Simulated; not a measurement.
## Sn on a W site (surface) in a 3x3 cell of the 1x1 (110) surface of bcc W

Method: PBE (plane waves to 420 eV, PAW).

Set-up: 36 atoms, 6.6 Å thick at the start (thin: gaps and levels are the slab's own); mesh 4x4x1; 0.1 eV smearing; dipole correction on; 9 atoms held, the rest relaxed; start symmetry kept, larger cells not searched; no spin, no spin-orbit, no U.

```yaml
formation energy against beta tin, bcc W: -1.35 eV
work_function_of_the_top_face: 4.67 eV
change_of_the_work_function: -0.15 eV
change_of_the_step_from_the_bottom_to_the_top_vacuum_level_against_the_clean_slab: -0.12 eV
energy_released_by_relaxation: 1.14 eV
outward_move_of_the_Sn_atom_from_the_W_site: 0.66 Å
```
